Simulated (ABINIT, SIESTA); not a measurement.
A SIESTA input for a self-consistent single point of AlN (P1, 2 atoms in the cell) (DFT, GGA PBE, numerical atomic orbitals DZP, PseudoDojo PBE standard norm-conserving potentials (rewritten from UPF to PSML)):

```
# files in the folder: Al.psml N.psml (PseudoDojo PBE standard)
SystemName  AlN
SystemLabel siesta

NumberOfAtoms                2
NumberOfSpecies              2
%block ChemicalSpeciesLabel
  1 13 Al
  2 7 N
%endblock ChemicalSpeciesLabel
LatticeConstant              1.0 Bohr
%block LatticeVectors
     0.000000000    4.127152408    4.127152408
     4.127152408    0.000000000    4.127152408
     4.127152408    4.127152408    0.000000000
%endblock LatticeVectors
AtomicCoordinatesFormat      Bohr
%block AtomicCoordinatesAndAtomicSpecies
    -0.032786099    0.014251057    0.005311645  1
     6.223514710    6.176477554    6.185416966  2
%endblock AtomicCoordinatesAndAtomicSpecies

XC.functional                GGA
XC.authors                   PBE
PAO.BasisSize                DZP
PAO.EnergyShift              0.01 Ry
MeshCutoff                   350 Ry
%block kgrid.MonkhorstPack
    9   0   0  0.0
    0   9   0  0.0
    0   0   9  0.0
%endblock kgrid.MonkhorstPack
OccupationFunction           FD
ElectronicTemperature        10 K

MaxSCFIterations             150
SCF.Mixer.Method             Pulay
SCF.Mixer.Weight             0.1
SCF.Mixer.History            8
SCF.DM.Tolerance             1.0E-04
Diag.ParallelOverK           true
WriteForces                  true
Charge.Mulliken              end
```

Give the ABINIT input for the same structure, mesh, smearing and functional.

This is the input that was run; spellings and numerical settings could be chosen otherwise.

```
# AlN, JTH v2.0 PBE PAW
pp_dirpath "./"
pseudos "Al.GGA_PBE-JTH.xml, N.GGA_PBE-JTH.xml"
acell 3*1.0 Angstrom
rprim
         0.0000000000    2.1839950000    2.1839950000
         2.1839950000    0.0000000000    2.1839950000
         2.1839950000    2.1839950000    0.0000000000
natom 2
ntypat 2
znucl 13 7
typat 1 2
xred
         0.0063420000    0.9949450000    0.9971110000
         0.7436580000    0.7550550000    0.7528890000
ecut 26
pawecutdg 52
pawxcdev 0
occopt 1
nband 6
kptopt 1
ngkpt 9 9 9
nshiftk 1
shiftk 0 0 0
nstep 60
toldfe 1.0e-09
prtwf 0
prtden 0
prtvol 1
enunit 2
```

Basis settings and potentials, where a program has them, do not carry over. This input uses DFT, PBE, plane waves, PAW (JTH v2.0 PBE PAW).

The starting cell comes from a database of computed structures (which also holds hypothetical and non-ambient phases and stackings), without a prior relaxation at this level. For this run, on top of that: atoms moved at random.
